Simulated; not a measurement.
We consider rock-salt LaN, described by LDA (plane waves, PAW).

Input:

Input:
```yaml
crystal:
  lattice:
    - [0.0, 2.6596105682, 2.6596105682]
    - [2.6596105682, 0.0, 2.6596105682]
    - [2.6596105682, 2.6596105682, 0.0]
  atoms:
    - { symbol: La, position: [0.0, 0.0, 0.0] }
    - { symbol: N, position: [0.5, 0.5, 0.5] }
basis:
  ecutwfc: 520
  ecutrho_ratio: 4
  xc_grid: 2
kpoints:
  mp_grid: { grid: [12, 12, 12] }
hamiltonian:
  xc: lda
  dispersion: none
  pseudopotentials: { kind: paw }
scf:
  occupations: { method: fermi_dirac, width: 0.01 }
  convergence: { dr2_threshold: 0.0000000002 }
output:
  forces: true
  stress: true
  eigenvalues: true
```

The run printed, among other lines:

```
Crystal: 2 atoms, lattice volume = 37.626 Å³
Basis set: ecut = 520 eV, 965 PW (Γ), exchange–correlation on 60×60×60 points (8 copies of the dense FFT grid, shifted against one another)
Bands: 12, of which v1, the nominal top of the filled ones, is band 8 counted from 1 (7 counted from 0)
Symmetry: 48 space group operations
Space group: Fm-3m (ITA 225), of the structure as read, at distance tolerance 3.4e-5 Å
k-points: 72 of 1728
Functional: x = slater, c = lda
SCF iter   1: F=—  HF=-6452.737954 eV  |F-HF|=—  |Δ(HF+E_count)|=         —  Δρ=1.15e-2  dr2=6.91e-2
SCF iter   2: F=—  HF=-6452.755031 eV  |F-HF|=—  |Δ(HF+E_count)|=   1.71e-2  Δρ=1.81e-2  dr2=1.59e-1
  ...
SCF iter   7: F=—  HF=-6452.726123 eV  |F-HF|=—  |Δ(HF+E_count)|=   4.37e-9  Δρ=2.28e-6  dr2=2.47e-9
SCF iter   8: F=-6452.726123 eV  HF=-6452.726123 eV  |F-HF|=3.46e-11  |Δ(HF+E_count)|=  3.36e-10  Δρ=2.89e-7  dr2=4.25e-11
SCF 1 converged in 8 iterations: F = -6452.726123 eV  dr2 = 4.25e-11
SCF converged after 8 iterations
Free energy (F): -6452.726123 eV
Internal energy: -6452.726103 eV  (E = F + TS)
E sigma→0 (E₀):  -6452.726113 eV
Fermi energy:    11.161942 eV
--- Forces (eV/Å), atoms counted from 1 ---
  atom   1  La    -0.00000000     0.00000000     0.00000000
  atom   2  N      0.00000000    -0.00000000    -0.00000000
--- Stress (GPa, compression-positive) ---
       -7.169632       0.000000      -0.000000
        0.000000      -7.169632      -0.000000
       -0.000000       0.000000      -7.169632
  P = ⅓ Tr σ = -7.1696 GPa (-71.696 kbar)
```

The cell is one volume of an energy–volume scan, off the minimum.

The PAW data were made under PBE.

Cost on a shared machine: about 6 core-seconds (a rough figure).

The program is a quantum-chemistry and plane-wave code.
